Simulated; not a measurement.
Substrate model: alpha-Al2O3(0001), fully hydroxylated, (sqrt3 x sqrt3)R30 cell, 3 oxygen layers, lowest OH layer fixed; cell 8.3 x 8.3 Å at 120°; about 4 Å thick over the host's atoms, 18 atoms held. These are PBE-D3(BJ) (plane waves to 420 eV, PAW) values and carry that method's errors. k mesh 1 x 1 x 1. The slab states were run without spin polarisation. Slab thickness, cell and mesh are as stated and are not converged limits. No zero-point or entropy terms are included. Each state was relaxed from one prepared geometry.

End state of this step: H2O attacks the fragment of BF3 (twice exchanged) and HF forms. Atoms near the product:

| atom | x (Å) | y (Å) | z (Å) |
|---|---|---|---|
| O(1) | -2.010 | 2.828 | 6.392 |
| O(3) | -3.846 | 4.189 | 6.238 |
| O(4) | -6.335 | -0.019 | 6.163 |
| O(7) | -4.098 | 1.267 | 6.125 |
| O(8) | -6.426 | 2.796 | 6.156 |
| H(52) | -5.949 | 0.185 | 7.034 |
| H(54) | -8.612 | 0.816 | 7.010 |
| H(55) | -4.721 | 2.020 | 6.046 |
| H(56) | -6.632 | 2.924 | 7.090 |
| B(a0) | -3.138 | 3.333 | 7.014 |
| F(a1) | -5.431 | 1.295 | 8.724 |
| O(c0) | -3.453 | 3.063 | 8.349 |
| H(c1) | -4.597 | 1.716 | 8.498 |
| H(c2) | -4.101 | 3.716 | 8.664 |

Problem. What energy does it take to move HF into the gas, one a cell, with the surface relaxed behind it, and what are its closest contacts before it leaves?

Solution. 0.55 eV. Its closest contacts to the rest of the cell: H(c1)...O(c0) 1.77 Å, H(c1)...H(c2) 2.07 Å, F(a1)...H(52) 2.09 Å.
